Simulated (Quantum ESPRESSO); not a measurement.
**A self-consistent single point of Al (Fm-3m, 1 atom in the cell) with Quantum ESPRESSO**

Computed with PBE, PSlibrary PAW (PBE, 3s and 3p valence) pseudopotentials (plane waves; Quantum ESPRESSO).

Input:

```fortran
&CONTROL
  calculation = 'scf'
  prefix = 'pwscf'
  outdir = './tmp'
  pseudo_dir = './'
  tprnfor = .true.
  tstress = .true.
/
&SYSTEM
  ibrav = 2
  celldm(1) = 7.79275433
  nat = 1
  ntyp = 1
  ecutwfc = 35
  ecutrho = 210
  occupations = 'smearing'
  smearing = 'gauss'
  degauss = 0.0036749
/
&ELECTRONS
  conv_thr = 1.0e-11
/
ATOMIC_SPECIES
Al    26.9815  Al.pbe-n-kjpaw_psl.1.0.0.UPF
ATOMIC_POSITIONS {crystal}
Al    0.00000000    0.00000000    0.00000000
K_POINTS {automatic}
11 11 11  0 0 0
```

Output (repeated stretches shortened):

```
     file Al.pbe-n-kjpaw_psl.1.0.0.UPF: wavefunction(s)  3S 3P renormalized
     G-vector sticks info
     --------------------
     sticks:   dense  smooth     PW     G-vecs:    dense   smooth      PW
     Sum         439     295     97                 6081     3287     645

     bravais-lattice index     =            2
     lattice parameter (alat)  =       7.7928  a.u.
     unit-cell volume          =     118.3077 (a.u.)^3
     number of atoms/cell      =            1
     number of atomic types    =            1
     number of electrons       =         3.00
     number of Kohn-Sham states=            6
     kinetic-energy cutoff     =      35.0000  Ry
     charge density cutoff     =     210.0000  Ry
     scf convergence threshold =      1.0E-11
     mixing beta               =       0.7000
     number of iterations used =            8  plain     mixing
     Exchange-correlation= SLA  PW   PBX  PBC
                           (   1   4   3   4   0   0   0)

     crystal axes: (cart. coord. in units of alat)
               a(1) = (  -0.500000   0.000000   0.500000 )
               a(2) = (   0.000000   0.500000   0.500000 )
               a(3) = (  -0.500000   0.500000   0.000000 )

     reciprocal axes: (cart. coord. in units 2 pi/alat)
               b(1) = ( -1.000000 -1.000000  1.000000 )
               b(2) = (  1.000000  1.000000  1.000000 )
               b(3) = ( -1.000000  1.000000 -1.000000 )

     ./Al.pbe-n-kjpaw_psl.1.0.0.UPF
     Pseudo is Projector augmented-wave + core cor, Zval =  3.0
     Shape of augmentation charge: PSQ
     Using radial grid of 1135 points,  6 beta functions with:
     Q(r) pseudized with 0 coefficients

     atomic species   valence    mass     pseudopotential
     Al                3.00    26.98150     Al( 1.00)

     48 Sym. Ops., with inversion, found

   Cartesian axes

     site n.     atom                  positions (alat units)
         1        Al     tau(   1) = (   0.0000000   0.0000000   0.0000000  )

     number of k points=    56  Gaussian smearing, width (Ry)=  0.0037
                       cart. coord. in units 2pi/alat
        k(    1) = (   0.0000000   0.0000000   0.0000000), wk =   0.0015026
        k(    2) = (  -0.0909091   0.0909091  -0.0909091), wk =   0.0120210
        k(    3) = (  -0.1818182   0.1818182  -0.1818182), wk =   0.0120210
   [... 53 lines left out ...]

     Dense  grid:     6081 G-vectors     FFT dimensions: (  25,  25,  25)

     Smooth grid:     3287 G-vectors     FFT dimensions: (  24,  24,  24)

     Initial potential from superposition of free atoms

     starting charge       2.9978, renormalised to       3.0000

     Self-consistent Calculation

     iteration #  1     ecut=    35.00 Ry     beta= 0.70
     Davidson diagonalization with overlap
     ethr =  1.00E-02,  avg # of iterations =  5.9

     Threshold (ethr) on eigenvalues was too large:
     Diagonalizing with lowered threshold

     Davidson diagonalization with overlap
     ethr =  1.85E-04,  avg # of iterations =  3.0

     total energy              =     -39.50227511 Ry
     estimated scf accuracy    <       0.00546445 Ry

     iteration #  2     ecut=    35.00 Ry     beta= 0.70
     Davidson diagonalization with overlap
     ethr =  1.82E-04,  avg # of iterations =  1.0

     total energy              =     -39.50223870 Ry
     estimated scf accuracy    <       0.00038799 Ry

     iteration #  3     ecut=    35.00 Ry     beta= 0.70
     Davidson diagonalization with overlap
     ethr =  1.29E-05,  avg # of iterations =  2.6

     total energy              =     -39.50224823 Ry
     estimated scf accuracy    <       0.00000053 Ry

     iteration #  4     ecut=    35.00 Ry     beta= 0.70
     Davidson diagonalization with overlap
     ethr =  1.78E-08,  avg # of iterations =  3.8

     total energy              =     -39.50224929 Ry
     estimated scf accuracy    <          9.5E-09 Ry

     iteration #  5     ecut=    35.00 Ry     beta= 0.70
     Davidson diagonalization with overlap
     ethr =  3.16E-10,  avg # of iterations =  1.8

     total energy              =     -39.50224929 Ry
     estimated scf accuracy    <          8.9E-11 Ry

     iteration #  6     ecut=    35.00 Ry     beta= 0.70
     Davidson diagonalization with overlap
     ethr =  2.97E-12,  avg # of iterations =  3.5

     End of self-consistent calculation

          k = 0.0000 0.0000 0.0000 (   411 PWs)   bands (ev):

    -3.4314  19.5722  19.5722  20.6242  20.6242  20.6242

          k =-0.0909 0.0909-0.0909 (   405 PWs)   bands (ev):

    -3.2155  16.6573  18.8449  18.8449  21.4407  21.6653

   [... 54 blocks of this kind left out ...]

     the Fermi energy is     7.3187 ev

!    total energy              =     -39.50224929 Ry
     estimated scf accuracy    <          5.4E-12 Ry
     smearing contrib. (-TS)   =      -0.00011019 Ry
     internal energy E=F+TS    =     -39.50213910 Ry

     The total energy is F=E-TS. E is the sum of the following terms:
     one-electron contribution =       3.02063441 Ry
     hartree contribution      =       0.00574607 Ry
     xc contribution           =      -2.55877464 Ry
     ewald contribution        =      -5.29514431 Ry
     one-center paw contrib.   =     -34.67460063 Ry

     convergence has been achieved in   6 iterations

     Forces acting on atoms (cartesian axes, Ry/au):

     atom    1 type  1   force =     0.00000000    0.00000000    0.00000000

     Total force =     0.000000     Total SCF correction =     0.000000

          total   stress  (Ry/bohr**3)                   (kbar)     P=      -42.11
  -0.00028626   0.00000000   0.00000000          -42.11        0.00        0.00
  -0.00000000  -0.00028626   0.00000000           -0.00      -42.11        0.00
   0.00000000   0.00000000  -0.00028626            0.00        0.00      -42.11

   JOB DONE.
```

The run converged in 6 iterations.

The starting cell comes from a database of computed structures (which also holds hypothetical and non-ambient phases and stackings), without a prior relaxation at this level. Its lattice was rescaled by a random factor within 2.5 % of one. With a pressure of about -4 GPa the cell is away from its equilibrium volume at this level.
